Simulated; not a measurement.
## Energy of InP (space group No. 221) less that of zinc-blende InP, by level of theory

InP in space group No. 221 is here a hypothetical CsCl-type crystal. No measured value is used here.

Question: Put these levels in order of the energy of InP (space group No. 221) less that of zinc-blende InP that they give for InP, smallest first: PBE, PBE-D3(BJ), PBEsol, r²SCAN.

Answer: PBE-D3(BJ) (512 meV/atom), PBEsol (523 meV/atom), PBE (607 meV/atom), r²SCAN (762 meV/atom)

Each level is taken at its own relaxed cell. The program's density-functional and Hartree–Fock values are scalar-relativistic unless marked +SOC, with PAW data made under PBE.
